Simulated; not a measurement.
# Corundum In2O3 (high-pressure phase)

Calculation: PBEsol (PAW).

Settings: plane-wave cutoff 520 eV, 8×8×8 k mesh, Fermi–Dirac smearing 0.01 eV, scalar-relativistic PAW data made under PBE.

Cell: relaxed at this level.

| Quantity | Result |
|---|---|
| band gap | 1.12 eV (on the SCF k mesh) |
| equilibrium lattice constant a | 5.513 Å |
| c axis length | 14.536 Å |

Spin–orbit coupling is not included.

The computed numbers hold no vibrational or temperature effects.
